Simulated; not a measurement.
Take HfO2 (space group P4_2/nmc, No. 137; a = 3.6048 Å, c = 5.2650 Å) as the base. Axes: x, y, z lie along a, b, c of the conventional cell.

It is then changed as follows: uniaxial strain ε_yy = +0.61 %, all other strain components held at zero, atoms relaxed at fixed cell.

Levels (PAW, earlier PAW set): PBE (420 eV, without spin-orbit coupling); r2SCAN (500 eV, spin-orbit coupling left out).

The geometry is relaxed with PBE.

| Item | Result |
|---|---|
| PBE smallest direct gap | 4.72 eV |
| PBE pressure | -12.7 kbar |
| PBE band gap | 4.65 eV |

With r2SCAN at the same geometry, the smallest direct gap increases by 0.53 eV, from 4.72 eV to 5.25 eV; the pressure decreases by 58.5 kbar, from -12.7 kbar to -71.2 kbar; the band gap increases by 0.53 eV to 5.18 eV.

Single points use the geometry relaxed with PBE. Their cutoffs differ, which shifts pressures a little. With Hf present, leaving out spin-orbit coupling can change the band edges. No phonon test of stability was made. This is not the structure that HfO2 has at room temperature and ambient pressure.
